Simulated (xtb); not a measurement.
xtb 6.7.1, GFN1-xTB: Ni(amdMe)2(dme), charge 0, multiplicity 3, 47 atoms. The geometry is a generated start, not checked to be a minimum at this level.

```yaml
run_flags: --grad
method: GFN1-xTB
"--acc": 1 (default)
"--etemp (K)": 300 (default)
basis_functions: 138
valence_electrons: 118
```

Charge 0 and multiplicity 3 are set for this test and not shown to be the ground state. GFN-xTB has no spin term: --uhf 2 sets the occupations alone.

One run each on 1 thread. Values of broydamp tried: 0.02, 0.05, 0.1, 0.2, 0.4 (default), 0.6, 0.8, 1.

Task: How does the count of SCC iterations change with broydamp, and where is it least?

Result: Fewest SCC iterations: 0.2 with 13. The count rises to 32 at 0.02. All converge to one solution.

```json
[
 {"broydamp": "0.02", "SCC iterations": "32", "end": "same solution"},
 {"broydamp": "0.05", "SCC iterations": "24", "end": "same solution"},
 {"broydamp": "0.1", "SCC iterations": "17", "end": "same solution"},
 {"broydamp": "0.2", "SCC iterations": "13", "end": "same solution"},
 {"broydamp": "0.4 (default)", "SCC iterations": "15", "end": "same solution"},
 {"broydamp": "0.6", "SCC iterations": "16", "end": "same solution"},
 {"broydamp": "0.8", "SCC iterations": "19", "end": "same solution"},
 {"broydamp": "1", "SCC iterations": "19", "end": "same solution"}
]
```
